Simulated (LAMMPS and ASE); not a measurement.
Interatomic potentials scored against PBE on 6 thermal frames of WSi2 (c11b), 54 atoms, from CHGNet MD at 300 K and 0 GPa (started from the crystal; by its diffusion the run was solid).

Reference: DFT, PBE, plane waves, the unnamed code's default PAW set, run with the unnamed code at one k-point, whose own sampling error enters the misses (most for metals); rms force 0.97 eV/Å, static pressure -0.1 GPa, which carries the basis error of a finite cutoff. Potentials ran in LAMMPS and ASE. The frames were drawn by MD with CHGNet 0.3.0, so they lie where that potential goes, which can favour it. The MPtrj networks were trained on PBE and PBE+U, and their training set holds relaxations of crystals, many of these compositions among them. Potentials trained on another functional, or fitted to measurement, also carry the gap between that and the reference.

- CHGNet 0.3.0: CHGNet 0.3.0, trained on MPtrj (PBE and PBE+U)
- SevenNet-0: SevenNet-0, trained on MPtrj
- CHGNet r2SCAN: CHGNet transfer-learned on r2SCAN data
- SevenNet-l3i5: SevenNet-l3i5, trained on MPtrj

```tsv
potential	force RMSE (eV/Å)	RMSE over rms force	force correlation	relative energy RMSE (meV/atom)	static pressure miss (GPa)
SevenNet-l3i5	0.40	0.41	0.92	2.3	+0.9
SevenNet-0	0.47	0.48	0.93	4.9	-0.3
CHGNet 0.3.0	0.64	0.66	0.87	7.5	-0.0
CHGNet r2SCAN	0.81	0.83	0.82	8.2	-4.3
```
